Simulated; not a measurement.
## (SiC)8/(AlN)2 wurtzite (10-10) superlattice on GaN (SiC held in this type, which need not be the stable form)

A (10-10) superlattice of 8 layers of SiC and 2 of AlN (both in the wurtzite type), in-plane lattice that of GaN; the cell holds Si16C16Al4N4 (SiC held in this type, which need not be the stable form).

Level of theory: PBE (plane waves to 420 eV, PAW). Spin–orbit coupling is left out; PBE gaps are too small against experiment. Its k-point mesh 7×5×1, Fermi–Dirac width 0.01 eV.

| Item | Value |
|---|---|
| period | 26.51 Å |
| in-plane lattice vector | 3.218 Å |
| strain of bulk SiC held on this lattice, in plane and along the normal | +4.08 and +3.34 %, then -1.06 % |
| strain of bulk AlN held on this lattice, in plane and along the normal | +2.81 and +4.50 %, then -1.88 % |
| PBE gap of the superlattice over the mesh and listed points off it | 2.20 eV |

```yaml
crystal:
  lattice:
    - [3.21813, 0.00000, 0.00000]
    - [0.00000, 5.24372, 0.00000]
    - [0.00000, 0.00000, 26.51059]
  atoms:
    - { symbol: Si, position: [0.00000, 0.00230, 0.99977] }
    - { symbol: C, position: [0.00000, 0.36814, 0.00171] }
    - { symbol: Si, position: [0.50000, 0.49302, 0.03288] }
    - { symbol: C, position: [0.50000, 0.86983, 0.03077] }
    - { symbol: Si, position: [0.50000, 0.99691, 0.09895] }
    - { symbol: C, position: [0.50000, 0.37133, 0.10058] }
    - { symbol: Si, position: [0.00000, 0.49580, 0.13272] }
    - { symbol: C, position: [0.00000, 0.87092, 0.13136] }
    - { symbol: Si, position: [0.00000, 0.99669, 0.19898] }
    - { symbol: C, position: [0.00000, 0.37130, 0.20013] }
    - { symbol: Si, position: [0.50000, 0.49637, 0.23251] }
    - { symbol: C, position: [0.50000, 0.87121, 0.23148] }
    - { symbol: Si, position: [0.50000, 0.99658, 0.29897] }
    - { symbol: C, position: [0.50000, 0.37129, 0.29992] }
    - { symbol: Si, position: [0.00000, 0.49651, 0.33237] }
    - { symbol: C, position: [0.00000, 0.87127, 0.33147] }
    - { symbol: Si, position: [0.00000, 0.99651, 0.39890] }
    - { symbol: C, position: [0.00000, 0.37127, 0.39981] }
    - { symbol: Si, position: [0.50000, 0.49658, 0.43231] }
    - { symbol: C, position: [0.50000, 0.87129, 0.43136] }
    - { symbol: Si, position: [0.50000, 0.99637, 0.49877] }
    - { symbol: C, position: [0.50000, 0.37121, 0.49980] }
    - { symbol: Si, position: [0.00000, 0.49669, 0.53230] }
    - { symbol: C, position: [0.00000, 0.87130, 0.53115] }
    - { symbol: Si, position: [0.00000, 0.99580, 0.59856] }
    - { symbol: C, position: [0.00000, 0.37092, 0.59992] }
    - { symbol: Si, position: [0.50000, 0.49691, 0.63233] }
    - { symbol: C, position: [0.50000, 0.87133, 0.63070] }
    - { symbol: Si, position: [0.50000, 0.99302, 0.69840] }
    - { symbol: C, position: [0.50000, 0.36983, 0.70051] }
    - { symbol: Si, position: [0.00000, 0.50230, 0.73151] }
    - { symbol: C, position: [0.00000, 0.86814, 0.72957] }
    - { symbol: Al, position: [0.00000, 0.01117, 0.79914] }
    - { symbol: N, position: [0.00000, 0.39451, 0.79723] }
    - { symbol: Al, position: [0.50000, 0.52085, 0.83079] }
    - { symbol: N, position: [0.50000, 0.89400, 0.83342] }
    - { symbol: Al, position: [0.50000, 0.02085, 0.90049] }
    - { symbol: N, position: [0.50000, 0.39400, 0.89786] }
    - { symbol: Al, position: [0.00000, 0.51117, 0.93213] }
    - { symbol: N, position: [0.00000, 0.89451, 0.93405] }
```
